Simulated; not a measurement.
Structures of equal composition on the (100) surface of rock-salt TaC: a layer of Ag, one atom over each C; a layer of Ag, one atom over each Ta. The slabs share one bottom face, and each structure is named by its start. These are constructed structures in small cells; real faces may alloy, dewet or reconstruct in larger ones, and not all known structures of the face are among them. Slabs of about 14 Å with all that they carry, Fermi-Dirac smearing of 0.1 eV. Bottom of the slabs: a bare face, its two planes held. Relaxed from the named starts with such symmetry as they have, on meshes of like density; energies extrapolated to zero smearing; no spin-orbit coupling, no U. Spin-polarised runs, if any, are marked in brackets, and their order is one that fits the cell; the others ran without spin.

Host crystal: rock-salt TaC, a metal or without a clear band gap (PBE).

Method: PBE (plane waves to 420 eV, PAW).

Order them by energy per 1x1 cell (lowest first) at the level PBE.

a layer of Ag, one atom over each C (0.000 eV), a layer of Ag, one atom over each Ta (0.272 eV)
